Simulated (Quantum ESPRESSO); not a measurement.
# A series of runs on CrCl₂ (Pnnm, 6 atoms in the cell)

```
CELL_PARAMETERS angstrom
      5.97400     0.00000     0.00000
      0.00000     6.62400     0.00000
      0.00000     0.00000     3.48800
ATOMIC_POSITIONS crystal
  Cr 0.00000 0.00000 0.00000
  Cr 0.50000 0.50000 0.50000
  Cl 0.27800 0.36200 0.00000
  Cl 0.72200 0.63800 0.00000
  Cl 0.77800 0.13800 0.50000
  Cl 0.22200 0.86200 0.50000
```
Moments meant for the start (each program seeds them in its own way; μB, in the order of the atoms Cr Cr Cl Cl Cl Cl): 3.0 3.0 0.0 0.0 0.0 0.0.

Base run A: PBEsol, PseudoDojo standard norm-conserving (PBESOL) pseudopotentials in Quantum ESPRESSO 7.5, self-consistent single point.

Its settings: ecutwfc = 95 Ry; occupations = smearing; smearing = mp; degauss = 0.0099958 Ry; nspin = 2; potentials = {Cr: Cr.upf, Cl: Cl.upf}; K_POINTS = automatic 2 2 5 0 0 0; conv_thr = 1e-10 Ry; mixing_beta = 0.2.

The starting cell comes from a database of published, mostly measured structures (it also holds non-ambient and calculated ones), without a prior relaxation at this level. The magnetic order is the one reached from the typed start; others were not searched systematically.

ΔF is the free energy per atom less that of run A. A dash stands where there is no value to compare (another energy zero or no entropy term, no result, no spin, no clean gap, or a mesh too coarse for one). 

Run A gave: pressure (GPa) -1.41; largest force (eV/Å) 0.106; gap on the mesh (eV) 0.502; size of the net moment (μB/atom) 1.33; ending converged.

Runs:
- B: nspin: 2 → default
- C: parallel starting moments (0.15 0.15 0 0 0 0 μB)
- D: parallel starting moments (0.75 0.75 0 0 0 0 μB)
- E: parallel starting moments (4.5 4.5 0 0 0 0 μB)
- F: opposed starting moments (3 -3 0 0 0 0 μB); pseudopotentials: {Cr: Cr.upf, Cl: Cl.upf} → {Cr1: Cr.upf, Cr2: Cr.upf, Cl: Cl.upf}

Which of runs A to E ends lowest in free energy?

Lowest: runs A, D, E, 785 meV/atom below the next (run B). Site moments there: Cr 3.37, Cr 3.37, Cl 0.00, Cl 0.00, Cl 0.00, Cl 0.00 μB. Run F, with opposed moments, is left out of this ranking because no comparable energy is given for it. It, or states that were not tried, could lie lower.

| run | ΔF (meV/atom) | pressure (GPa) | largest force (eV/Å) | gap on the mesh (eV) | size of the net moment (μB/atom) | ending |
|---|---|---|---|---|---|---|
| A | 0.00 | -1.41 | 0.106 | 0.502 | 1.33 | converged |
| B | 785.1 | -9.48 | 0.286 | – | – | converged |
| C | – | – | – | – | – | not converged |
| D | 0.00 | -1.41 | 0.106 | 0.502 | 1.33 | converged |
| E | 0.00 | -1.41 | 0.106 | 0.502 | 1.33 | converged |
| F | – | -1.89 | 0.207 | 0.714 | 0.00 | converged |
